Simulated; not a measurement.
Start of a relaxation of GaN-ML on GaN-ML on GaN-ML (facing Ga atop N and N atop Ga, held by symmetry; GaN-ML a predicted or substrate-bound sheet, here free):

```
CELL_PARAMETERS angstrom
      3.20705     0.00000     0.00000
     -1.60352     2.77738     0.00000
      0.00000     0.00000    24.70000
ATOMIC_POSITIONS crystal
  Ga 0.33333 0.66667 0.36437
  N  0.66666 0.33333 0.36437
  Ga 0.66666 0.33333 0.50000
  N  0.33333 0.66667 0.50000
  Ga 0.33333 0.66667 0.63563
  N  0.66666 0.33333 0.63563
```

Computed with PBE+D3(BJ) (plane waves to 420 eV, PAW). Scalar-relativistic, without spin–orbit coupling. Its k-point mesh 12×12×1, Fermi–Dirac width 0.01 eV. A dipole correction is on.

Held fixed: the whole cell; free forces relaxed under 0.012 eV/Å.

Task: What does it relax into, and how much energy is released?

Result: The energy falls by 0.361 eV, and the end has space group P-6m2, which the start had and the run cannot lower; the largest move of an atom within the cell is 0.854 Å (Ga1).

```
CELL_PARAMETERS angstrom
      3.20705     0.00000     0.00000
     -1.60352     2.77738     0.00000
      0.00000     0.00000    24.70000
ATOMIC_POSITIONS crystal
  Ga 0.33333 0.66667 0.39893
  N  0.66667 0.33333 0.39679
  Ga 0.66667 0.33333 0.50000
  N  0.33333 0.66667 0.50000
  Ga 0.33333 0.66667 0.60107
  N  0.66667 0.33333 0.60321
```
